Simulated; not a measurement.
Substrate model: Si(111) 1x1 surface, 6 top atoms, 3 bilayers, bottom bilayer H-capped and fixed, every top atom capped by Br; cell 11.5 x 6.6 Å; about 7 Å thick over the host's atoms, 18 atoms held. Calculation: PBE-D3(BJ) (plane waves to 420 eV, PAW). k mesh 1 x 2 x 1. The slab states were run without spin polarisation. No spin-orbit coupling. A thicker slab, a larger cell or a denser mesh can move such energies by a tenth of an eV or more. Each barrier is the saddle point's height over the relaxed start (climbing-image NEB, finished by a saddle search where needed); no vibrational corrections are included. A partial Hessian shows a single imaginary mode at the top, within the atoms moved. The ends were relaxed from one prepared geometry each.

The reaction: BCl3 swaps its Cl for the surface Br.

Start:

```csv
atom,x (Å),y (Å),z (Å)
Si(17),5.750,3.342,9.480
Si(18),5.749,1.119,8.743
Si(19),3.828,4.448,8.743
Br(31),5.759,3.379,11.713
Si(35),7.671,4.448,8.744
B(a0),5.632,3.085,15.128
Cl(a1),7.176,2.265,15.124
Cl(a2),5.566,4.831,15.168
Cl(a3),4.153,2.153,15.090
```

End:

```
atom    x (Å)  y (Å)   z (Å)
------  -----  -----  ------
Si(17)  5.749  3.340   9.496
Si(18)  5.749  1.120   8.742
Si(19)  3.830  4.445   8.742
Br(31)  5.752  0.607  15.060
Si(35)  7.668  4.445   8.743
B(a0)   5.709  2.517  14.985
Cl(a1)  7.200  3.424  14.952
Cl(a2)  5.749  3.371  11.567
Cl(a3)  4.180  3.356  14.943
```

Q: Give the geometry at the top of the path.

A: 
```
atom    x (Å)  y (Å)  z (Å)
------  -----  -----  -----
Si(17)   5.77   3.36   9.71
Si(18)   5.78   1.15   8.83
Si(19)   3.86   4.46   8.81
Br(31)   6.52   2.14  11.93
Si(35)   7.67   4.40   8.78
B(a0)    5.77   3.66  13.16
Cl(a1)   7.07   4.40  14.14
Cl(a2)   5.24   4.78  11.65
Cl(a3)   4.35   3.11  14.10
```
It lies 2.34 eV over the start.
